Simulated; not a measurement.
This concerns the energy change from cell B to cell A (net 1 O taken out, other atoms rearranged). Reaction: cell B → cell A + 1/2 O2 (gas). The sign is products less reactants.

Cell A: an amorphous model of composition Zn16In16Ga16O63, 5.88 g/cm³, lattice held at the given values, so it may be under stress; spin state with PBE: run without spin, k-point mesh 2×2×2.
```
Ga16In16Zn16O63
1.0
   11.22304     0.00000     0.00000
    0.00000    11.22304     0.00000
    0.00000     0.00000    11.22304
Ga In O Zn
16 16 63 16
Direct
  0.21963   0.66280   0.34806
  0.58623   0.50533   0.03464
  0.34691   0.60431   0.88539
  0.03317   0.82549   0.45529
  0.41458   0.81966   0.76177
  0.90491   0.89328   0.93720
  0.51293   0.28411   0.64970
  0.70816   0.43701   0.76043
  0.28134   0.35829   0.72642
  0.22136   0.99887   0.28380
  0.55338   0.25572   0.91000
  0.50795   0.96755   0.22980
  0.31123   0.85642   0.52338
  0.89932   0.43598   0.18620
  0.07896   0.10103   0.05810
  0.80483   0.25729   0.38031
  0.63689   0.24807   0.17486
  0.95636   0.55194   0.41996
  0.89790   0.66482   0.68069
  0.61164   0.04091   0.72011
  0.97748   0.32162   0.62264
  0.63247   0.53581   0.33814
  0.28132   0.14484   0.55816
  0.83234   0.20946   0.85900
  0.74779   0.72524   0.15688
  0.67663   0.73402   0.85944
  0.64029   0.00525   0.98899
  0.16871   0.58651   0.63050
  0.73963   0.84390   0.44672
  0.31784   0.20875   0.12905
  0.08374   0.40156   0.93059
  0.52924   0.59897   0.61795
  0.19901   0.89055   0.15977
  0.33650   0.78229   0.36449
  0.78452   0.02482   0.84344
  0.21036   0.53302   0.45520
  0.43253   0.76549   0.59803
  0.18412   0.57474   0.94337
  0.24146   0.07595   0.99207
  0.42739   0.56178   0.03062
  0.03147   0.43546   0.28812
  0.23569   0.34373   0.02134
  0.32161   0.52763   0.72898
  0.61606   0.41506   0.89980
  0.82157   0.84902   0.27452
  0.30551   0.78073   0.89458
  0.86352   0.38242   0.77961
  0.59874   0.42416   0.63187
  0.06015   0.94769   0.34276
  0.74977   0.85420   0.01157
  0.29850   0.34682   0.27129
  0.57293   0.69097   0.23526
  0.27323   0.00184   0.44842
  0.05094   0.94561   0.85731
  0.41877   0.29216   0.79760
  0.71989   0.98463   0.57352
  0.11569   0.40522   0.73170
  0.60690   0.43578   0.18261
  0.00995   0.94749   0.58247
  0.50143   0.08703   0.88654
  0.25558   0.62245   0.18864
  0.16963   0.76523   0.53678
  0.72547   0.60176   0.72601
  0.84502   0.80750   0.79134
  0.85793   0.10154   0.37775
  0.46966   0.87458   0.09482
  0.64844   0.04873   0.17575
  0.35180   0.32285   0.57054
  0.56514   0.92571   0.38117
  0.64756   0.68278   0.47873
  0.63744   0.23503   0.37231
  0.49020   0.12539   0.58865
  0.22053   0.17987   0.73355
  0.65024   0.22723   0.74999
  0.10902   0.22314   0.48597
  0.82343   0.29368   0.21480
  0.47558   0.53366   0.43821
  0.37765   0.06827   0.24279
  0.56588   0.88103   0.80517
  0.81591   0.56425   0.27236
  0.69950   0.62181   0.00992
  0.99658   0.76133   0.03460
  0.70078   0.19895   0.99364
  0.01519   0.21414   0.94435
  0.93749   0.15593   0.69946
  0.29783   0.93077   0.68925
  0.07468   0.70344   0.74459
  0.94559   0.00209   0.08387
  0.89330   0.74191   0.50470
  0.49467   0.66081   0.80494
  0.86256   0.37344   0.48349
  0.97059   0.49259   0.05005
  0.05657   0.70245   0.32324
  0.14289   0.14746   0.21038
  0.48257   0.26326   0.06545
  0.30048   0.46335   0.12915
  0.33583   0.11957   0.84914
  0.09136   0.61389   0.10487
  0.34802   0.42200   0.41902
  0.60275   0.08554   0.45295
  0.01027   0.07937   0.45783
  0.30648   0.90993   0.02743
  0.02832   0.85091   0.18702
  0.50066   0.74510   0.39636
  0.12119   0.74327   0.90869
  0.41911   0.70767   0.14453
  0.07509   0.11034   0.79962
  0.83111   0.02024   0.22429
  0.13124   0.29967   0.32242
  0.86753   0.97802   0.68217
  0.12461   0.87927   0.70368
```

Cell B: an amorphous model of composition Zn16In16Ga16O64, 5.90 g/cm³, lattice held at the given values, so it may be under stress; spin state with PBE: run without spin, k-point mesh 2×2×2.
```yaml
crystal:
  lattice:
    - [11.22304, 0.00000, 0.00000]
    - [0.00000, 11.22304, 0.00000]
    - [0.00000, 0.00000, 11.22304]
  atoms:
    - { symbol: Ga, position: [0.21653, 0.65922, 0.34295] }
    - { symbol: Ga, position: [0.58499, 0.50866, 0.04713] }
    - { symbol: Ga, position: [0.35011, 0.59634, 0.88150] }
    - { symbol: Ga, position: [0.03315, 0.83243, 0.45781] }
    - { symbol: Ga, position: [0.41726, 0.81853, 0.76559] }
    - { symbol: Ga, position: [0.90735, 0.89659, 0.94206] }
    - { symbol: Ga, position: [0.52083, 0.28302, 0.65433] }
    - { symbol: Ga, position: [0.70575, 0.44587, 0.77334] }
    - { symbol: Ga, position: [0.28132, 0.34896, 0.71639] }
    - { symbol: Ga, position: [0.21399, 0.00924, 0.28975] }
    - { symbol: Ga, position: [0.55558, 0.25431, 0.91424] }
    - { symbol: Ga, position: [0.50393, 0.97178, 0.24314] }
    - { symbol: Ga, position: [0.32061, 0.84293, 0.51106] }
    - { symbol: Ga, position: [0.89750, 0.44513, 0.17200] }
    - { symbol: Ga, position: [0.07520, 0.10666, 0.05755] }
    - { symbol: Ga, position: [0.83672, 0.26615, 0.37214] }
    - { symbol: In, position: [0.64719, 0.24749, 0.17333] }
    - { symbol: In, position: [0.94033, 0.57144, 0.40107] }
    - { symbol: In, position: [0.90134, 0.66962, 0.68453] }
    - { symbol: In, position: [0.62321, 0.03808, 0.72555] }
    - { symbol: In, position: [0.96109, 0.34610, 0.62011] }
    - { symbol: In, position: [0.65545, 0.46880, 0.37307] }
    - { symbol: In, position: [0.32696, 0.10681, 0.58307] }
    - { symbol: In, position: [0.83227, 0.21047, 0.85670] }
    - { symbol: In, position: [0.73562, 0.72273, 0.16254] }
    - { symbol: In, position: [0.67928, 0.73415, 0.86466] }
    - { symbol: In, position: [0.62825, 0.99969, 0.99799] }
    - { symbol: In, position: [0.17376, 0.58883, 0.62729] }
    - { symbol: In, position: [0.72357, 0.83391, 0.45093] }
    - { symbol: In, position: [0.31856, 0.21139, 0.13523] }
    - { symbol: In, position: [0.08763, 0.39900, 0.92410] }
    - { symbol: In, position: [0.52662, 0.59603, 0.62096] }
    - { symbol: O, position: [0.20409, 0.89201, 0.17226] }
    - { symbol: O, position: [0.34806, 0.76451, 0.36212] }
    - { symbol: O, position: [0.79038, 0.02471, 0.84392] }
    - { symbol: O, position: [0.22034, 0.53387, 0.45283] }
    - { symbol: O, position: [0.42813, 0.75730, 0.60527] }
    - { symbol: O, position: [0.18832, 0.57248, 0.93518] }
    - { symbol: O, position: [0.23903, 0.07807, 0.99878] }
    - { symbol: O, position: [0.42478, 0.55885, 0.03102] }
    - { symbol: O, position: [0.03239, 0.46095, 0.27227] }
    - { symbol: O, position: [0.23533, 0.34145, 0.02181] }
    - { symbol: O, position: [0.32644, 0.52047, 0.72066] }
    - { symbol: O, position: [0.61378, 0.41573, 0.90932] }
    - { symbol: O, position: [0.81213, 0.84392, 0.28143] }
    - { symbol: O, position: [0.30836, 0.78445, 0.89796] }
    - { symbol: O, position: [0.85993, 0.38820, 0.78363] }
    - { symbol: O, position: [0.60183, 0.42514, 0.63947] }
    - { symbol: O, position: [0.05105, 0.95927, 0.34664] }
    - { symbol: O, position: [0.74935, 0.85611, 0.01645] }
    - { symbol: O, position: [0.28769, 0.35020, 0.27040] }
    - { symbol: O, position: [0.56042, 0.68616, 0.21593] }
    - { symbol: O, position: [0.26975, 0.99435, 0.45265] }
    - { symbol: O, position: [0.04915, 0.95432, 0.85217] }
    - { symbol: O, position: [0.41959, 0.29061, 0.79692] }
    - { symbol: O, position: [0.72902, 0.97143, 0.58276] }
    - { symbol: O, position: [0.12019, 0.39288, 0.73417] }
    - { symbol: O, position: [0.61365, 0.43239, 0.18957] }
    - { symbol: O, position: [0.01347, 0.95174, 0.58686] }
    - { symbol: O, position: [0.50127, 0.08643, 0.88570] }
    - { symbol: O, position: [0.24753, 0.62587, 0.18115] }
    - { symbol: O, position: [0.17170, 0.76718, 0.53336] }
    - { symbol: O, position: [0.72731, 0.60648, 0.72874] }
    - { symbol: O, position: [0.84931, 0.80636, 0.79959] }
    - { symbol: O, position: [0.82837, 0.09693, 0.38233] }
    - { symbol: O, position: [0.46965, 0.88952, 0.09710] }
    - { symbol: O, position: [0.64558, 0.05109, 0.18226] }
    - { symbol: O, position: [0.35376, 0.30294, 0.56612] }
    - { symbol: O, position: [0.56681, 0.93884, 0.39221] }
    - { symbol: O, position: [0.64552, 0.66685, 0.47718] }
    - { symbol: O, position: [0.65321, 0.25908, 0.37029] }
    - { symbol: O, position: [0.51702, 0.12541, 0.58653] }
    - { symbol: O, position: [0.22540, 0.17105, 0.72963] }
    - { symbol: O, position: [0.65357, 0.22741, 0.75699] }
    - { symbol: O, position: [0.00924, 0.25540, 0.44726] }
    - { symbol: O, position: [0.99213, 0.53285, 0.58286] }
    - { symbol: O, position: [0.84256, 0.29312, 0.20471] }
    - { symbol: O, position: [0.48372, 0.51095, 0.43865] }
    - { symbol: O, position: [0.37307, 0.07421, 0.25339] }
    - { symbol: O, position: [0.56835, 0.87904, 0.80953] }
    - { symbol: O, position: [0.81103, 0.56834, 0.25708] }
    - { symbol: O, position: [0.70168, 0.61911, 0.00992] }
    - { symbol: O, position: [0.00620, 0.76614, 0.03207] }
    - { symbol: O, position: [0.70267, 0.19380, 0.99486] }
    - { symbol: O, position: [0.01427, 0.21414, 0.94030] }
    - { symbol: O, position: [0.93459, 0.17032, 0.68878] }
    - { symbol: O, position: [0.30862, 0.93456, 0.68648] }
    - { symbol: O, position: [0.08155, 0.71034, 0.74179] }
    - { symbol: O, position: [0.94684, 0.00106, 0.08796] }
    - { symbol: O, position: [0.89314, 0.74388, 0.50623] }
    - { symbol: O, position: [0.49491, 0.65781, 0.80865] }
    - { symbol: O, position: [0.82157, 0.41398, 0.45703] }
    - { symbol: O, position: [0.96877, 0.49463, 0.03303] }
    - { symbol: O, position: [0.05649, 0.71364, 0.32490] }
    - { symbol: O, position: [0.13708, 0.15365, 0.21107] }
    - { symbol: O, position: [0.48460, 0.25868, 0.06933] }
    - { symbol: Zn, position: [0.29695, 0.46567, 0.12655] }
    - { symbol: Zn, position: [0.33374, 0.12935, 0.86242] }
    - { symbol: Zn, position: [0.08791, 0.61100, 0.09699] }
    - { symbol: Zn, position: [0.34510, 0.41063, 0.42108] }
    - { symbol: Zn, position: [0.64513, 0.09330, 0.44587] }
    - { symbol: Zn, position: [0.98633, 0.08138, 0.46865] }
    - { symbol: Zn, position: [0.30341, 0.91470, 0.03262] }
    - { symbol: Zn, position: [0.03348, 0.85236, 0.18762] }
    - { symbol: Zn, position: [0.49961, 0.68194, 0.37532] }
    - { symbol: Zn, position: [0.12750, 0.74302, 0.90602] }
    - { symbol: Zn, position: [0.40994, 0.71557, 0.13554] }
    - { symbol: Zn, position: [0.07030, 0.11756, 0.78693] }
    - { symbol: Zn, position: [0.82494, 0.01055, 0.22640] }
    - { symbol: Zn, position: [0.11524, 0.31265, 0.30828] }
    - { symbol: Zn, position: [0.87315, 0.96783, 0.69115] }
    - { symbol: Zn, position: [0.13365, 0.88368, 0.70421] }
```

Reference: an isolated O2 molecule (triplet) in a box of 11 × 11 × 13 Å.

Computed with an electronic-structure code (plane waves, PAW), the program's default PAW set, cutoff 420 eV, 500 eV for r2SCAN. The structures are at rest with PBE, within the held lattices; other levels are single points on them. Neutral cells; Fermi-Dirac smearing of at most 0.05 eV in the solids, energies taken to zero width. The lattices are those relaxed with PBE or held as stated, so at other levels the solids can be strained, which adds to the spread. Larger cells are relaxed from a start prepared with the learned potential CHGNet till forces fall under 0.03 eV/Å, which some starts already meet. A dispersion term (D3(BJ), or D4 for r2SCAN) was computed beside these levels and is taken off wherever the name lacks it. Static lattices, no vibrational contributions. The structures are the rest points that the relaxations reached, not proven lowest. The runs are scalar-relativistic, without spin-orbit coupling. Values are for these cell sizes.

Problem. Estimate the value that PBE returns for this input.

Solution. 2.95 eV, for cell B → cell A + 1/2 O2 (gas).

Problem. List the value at the remaining levels and say how far they part.

Solution. 
```csv
Functional,value (eV),less PBE
r2SCAN,3.55,0.60
```

The levels shown span 0.60 eV, from PBE (2.95) to r2SCAN (3.55).

The program is a quantum-chemistry and plane-wave code.
